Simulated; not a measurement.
```yaml
crystal:
  lattice:
    - [4.56267, 0.00000, 0.00000]
    - [0.00000, 4.56267, 0.00000]
    - [0.00000, 0.00000, 4.56267]
  atoms:
    - { symbol: Ba, position: [0.50000, 0.50000, 0.50000] }
    - { symbol: Hf, position: [0.00000, 0.00000, 0.00000] }
    - { symbol: F, position: [0.00000, 0.50000, 0.00000] }
    - { symbol: F, position: [0.50000, 0.00000, 0.00000] }
    - { symbol: F, position: [0.00000, 0.00000, 0.50000] }
```

Spin-polarised, with starting moments of sign Ba+ Hf+ F0 F0 F0.

Method: DFT with PBE, PAW potentials and a 420 eV plane-wave cutoff, no spin-orbit coupling. k-mesh 10×10×10 (Γ-centred); smearing 0.05 eV (Fermi–Dirac).

Question: Predict the largest site moment and band gap.

Answer: The largest site moment comes out as 0.69 μB and the band gap is zero.

Other magnetic orders, which the real material may have, were not ruled out. No phonon test of stability was made. The cell was made from BaHfO3 by this change: O → F; the result is a hypothetical phase, not in the database extracts checked.
